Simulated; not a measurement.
Subject: the formation energy of ZnS (zinc blende, F-43m) from the elements. Reaction: S (Fddd) + Zn (hcp) → ZnS (zinc blende). Negative: the products are lower in energy. The value is per atom of the solid.

ZnS (zinc blende, F-43m), 2 atoms in the cell. Conventional cell: a = 5.376 Å, b = 5.376 Å, c = 5.376 Å, α = 90.00°, β = 90.00°, γ = 90.00°.

Method: PAW, neutral cells at 0 K with nuclei at rest, on structures from PBE+D3(BJ). The program runs with its PAW set soft_1. Other levels take these structures. The lattices are those relaxed with PBE+D3(BJ), so at other levels the solids can be strained, which adds to the spread. Larger cells are relaxed from a start prepared with the learned potential CHGNet, on a coarser mesh till forces fall under 0.03 eV/Å, which some starts already meet. A dispersion term (D3(BJ), or D4 for r2SCAN) was computed beside these levels and is taken off wherever the name lacks it.

Measured enthalpy at 298 K, from tabulated formation enthalpies: -1.07 eV/atom (as tabulated in Zhang and co-workers, 2018, doi:10.1038/s41524-018-0065-z). It holds thermal and zero-point parts that the computed values lack, which would shift all levels alike, taken here as about 0.04 eV/atom at most.

Task: How far does each level (LDA, PBEsol, r2SCAN) fall from the measured value, and which comes closest?

Result: 
```csv
Method,computed (eV/atom),computed less measured
r2SCAN,-0.98,0.09
LDA,-0.85,0.22
PBEsol,-0.82,0.25
```

r2SCAN comes closest here; PBEsol misses by 0.25 eV/atom.
